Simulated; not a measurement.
```
CELL_PARAMETERS angstrom
      3.78254     0.00000     0.00000
      0.00000     3.78254     0.00000
      1.89127    -1.89127     4.80751
ATOMIC_POSITIONS crystal
  Ti 0.00000 0.00000 0.00000
  Ti 0.25000 0.25000 0.50000
  O  0.04285 0.45715 0.91430
  O  0.79285 0.20715 0.41430
  O  0.20715 0.79285 0.58570
  O  0.45715 0.04285 0.08570
```

Space group of this cell: I4_1/amd, anatase. The cell is taken as given; by r2SCAN its mean pressure is -1.2 GPa.

These are r2SCAN (plane waves, PAW) values and carry that method's errors.

The current runs along the normal of the first two printed vectors; no spin-orbit coupling. Scaled by the factor s: both lengths across the current (ions clamped). The band gaps are read from the k-points of the mesh alone, so they can shift a little when it changes. The meshes follow the cell: 10×10×10 and 8×8 across at s = 0.98, 8×8×8 and 8×8 across at s = 1.00, 8×8×8 and 8×8 across at s = 1.02.

```csv
s,mean pressure (GPa),band gap (eV)
0.98,8.6,2.66
1.00,-1.2,2.56
1.02,-9.1,?
```

Q: Take the slope of the band gap against ln s from the two given rows, extrapolate to s = 1.02, and say what the run there gives.

A: Slope = (2.66 − 2.56) / ln 0.98 = -4.95 eV. The line gives 2.56 + (-4.95) × ln 1.02 = 2.46 eV. The run gives 2.44 eV, close to the line. The difference is too small to read as curvature, given the rounded gaps and the change of mesh between the two fitted rows.
